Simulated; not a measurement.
Worked example: self-consistent single point of BAs (R3m, 2 atoms in the cell) in the unnamed code.

Computed with PBE (plane waves, PAW; the unnamed code).

The change in words: lattice scaled by 0.98; kpoints.mp_grid.grid: 9 9 9 → 15 15 15. Reference geometry:
```xyz
2
Lattice="0.0000 2.3828 2.3828 2.3828 0.0000 2.3828 2.3828 2.3828 0.0000" Properties=species:S:1:pos:R:3 pbc="T T T"
B      0.0289     0.0289     0.0289
As     1.1914     1.1914     1.1914
```

Reference input (self-consistent single point, DFT, PBE, plane waves, default PAW files): basis.ecutwfc = 420 eV; kpoints.mp_grid.grid = 9 9 9; hamiltonian.xc = pbe; hamiltonian.pseudopotentials = {kind: paw} (the program's default PAW files); scf.occupations.method = fermi_dirac; scf.occupations.width = 0.02 eV. This run's input differs from it in these lines:

Unnamed-code input:
```diff
@@ -3,5 +3,5 @@
   lattice:
-    - [0.000000, 2.382830, 2.382830]
-    - [2.382830, 0.000000, 2.382830]
-    - [2.382830, 2.382830, 0.000000]
+    - [0.000000, 2.335173, 2.335173]
+    - [2.335173, 0.000000, 2.335173]
+    - [2.335173, 2.335173, 0.000000]
   atoms:
@@ -12,3 +12,3 @@
 kpoints:
-  mp_grid: { grid: [9, 9, 9] }
+  mp_grid: { grid: [15, 15, 15] }
 hamiltonian:
```

Output (repeated stretches shortened):

```
SCF iter   1: F=—  HF=-5011.987107 eV  |F-HF|=—  |Δ(HF+E_count)|=         —  Δρ=1.06e-3  dr2=2.09e-4  ethr=1.77e-3  ⟨swp⟩=6.0  Hψ=25108  notcnv=0
all-band conjugate gradients solve this SCF's bands
preconditioner: auto → none
SCF iter   2: F=—  HF=-5011.987374 eV  |F-HF|=—  |Δ(HF+E_count)|=   2.67e-4  Δρ=6.12e-4  dr2=6.08e-5  ethr=1.16e-6  ⟨swp⟩=2.0  Hψ=11045  notcnv=0
SCF iter   3: F=—  HF=-5011.987391 eV  |F-HF|=—  |Δ(HF+E_count)|=   1.71e-5  Δρ=3.34e-4  dr2=1.36e-5  ethr=3.38e-7  ⟨swp⟩=2.0  Hψ=7525  notcnv=0
SCF iter   4: F=—  HF=-5011.987422 eV  |F-HF|=—  |Δ(HF+E_count)|=   3.08e-5  Δρ=6.58e-5  dr2=9.74e-7  ethr=7.56e-8  ⟨swp⟩=2.0  Hψ=7559  notcnv=0
SCF iter   5: F=—  HF=-5011.987422 eV  |F-HF|=—  |Δ(HF+E_count)|=   4.71e-7  Δρ=3.42e-5  dr2=2.99e-7  ethr=5.41e-9  ⟨swp⟩=2.0  Hψ=7568  notcnv=0
SCF iter   6: F=-5011.987422 eV  HF=-5011.987422 eV  |F-HF|=3.29e-8  |Δ(HF+E_count)|=   1.68e-7  Δρ=1.12e-5  dr2=1.85e-8  ethr=5.56e-10  ⟨swp⟩=5.0  Hψ=20808  notcnv=0
SCF 1 converged in 6 iterations: F = -5011.987422 eV  dr2 = 1.85e-8
Free energy (F): -5011.987422 eV
Internal energy: -5011.987422 eV  (E = F + TS)
E sigma→0 (E₀):  -5011.987422 eV
Fermi energy:    12.884124 eV
--- Forces (eV/Å), atoms counted from 1 ---
  atom   1  B     -0.58310968    -0.58310968    -0.58310968
  atom   2  As     0.58310064     0.58310064     0.58310064
--- Stress (GPa, compression-positive) ---
       14.043670       2.004681       2.004681
        2.004681      14.043670       2.004681
        2.004681       2.004681      14.043670
  P = ⅓ Tr σ = 14.0437 GPa (140.437 kbar)
  The stress holds the Pulay correction. Without it, at fixed plane waves, as pw.x and ABINIT print it: P = 13.9305 GPa
```

The run converged in 6 iterations. Against the reference run the free energy rises by 43.0 meV/atom, the pressure goes from 3.98 to 14.04 GPa, the largest force goes from 0.912 to 1.010 eV/Å and the gap on the mesh goes from 0.999 to 0.889 eV. The gap is indirect and the two meshes sample the conduction-band minimum at different k-points, so its change isn't the effect of compression alone.

The starting cell has typed, rounded lattice constants, without a prior relaxation at this level. Its lattice was rescaled by up to half a per cent. One atom was moved a little off its site on purpose. For this run, on top of that: lattice scaled by 0.98. With a pressure of about 14 GPa the cell is away from its equilibrium volume at this level. Forces in this geometry exceed 1 eV/Å. The unnamed code's pressure includes its estimate of the finite-basis (Pulay) stress.
